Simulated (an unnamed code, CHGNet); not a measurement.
## How well does each level of theory give the formation enthalpy of 1T (CdI2-type) CoBr2?

Reference value: -0.763 eV/atom (measured, 298 K, copied from a table, unchecked, no zero-point or thermal correction, our sources range from -0.763 to -0.745; as tabulated in the CRC Handbook).

```csv
level (code),value (eV/atom),difference (eV/atom)
CHGNet 0.3.0,-0.648,+0.115
LDA (unnamed code),-0.194,+0.569
PBE (unnamed code),-0.308,+0.455
rVV10 (unnamed code),-0.314,+0.449
r²SCAN+rVV10 (unnamed code),-0.634,+0.129
```

Leaving aside CHGNet 0.3.0 (doubt noted below): Closest of the ranked levels: r²SCAN+rVV10 (+0.129 eV/atom). Among them LDA (+0.569 eV/atom) misses by most. Of the ranked levels only r²SCAN+rVV10 lands within 0.3 eV/atom. All 4 levels lie above the reference.

The reference isn't brought to a static lattice, while the calculations are for one, so the differences are not the levels' errors alone. Magnetic order of CoBr2: ferromagnetic under PBE, rVV10 and r²SCAN+rVV10; ferromagnetic layers coupled antiferromagnetically under LDA. CHGNet 0.3.0: the energies of CHGNet 0.3.0 can hold anion corrections fitted to measured formation enthalpies. CHGNet 0.3.0, LDA, PBE, rVV10, r²SCAN+rVV10: bromine's reference is solid Br2, while the standard state of thermochemical tables is the liquid. LDA, PBE, rVV10, r²SCAN+rVV10: the magnetic order was assumed, not searched for or taken from measurement. LDA: LDA has no dispersion term either, though it tends to give short spacings of layers, chains or molecules. PBE: the cell comes from a level without a dispersion term, which matters for the spacing of layers, chains or molecules. Each level is taken at its own relaxed cell. The unnamed code's density-functional and Hartree–Fock values are scalar-relativistic unless marked +SOC, with PAW data made under PBE.

Machine-learned potentials (CHGNet 0.3.0) are trained on DFT data: a solid inside that data is no test of them.

Differences are worked out from the printed values.

The unnamed code is a program for electronic structure.
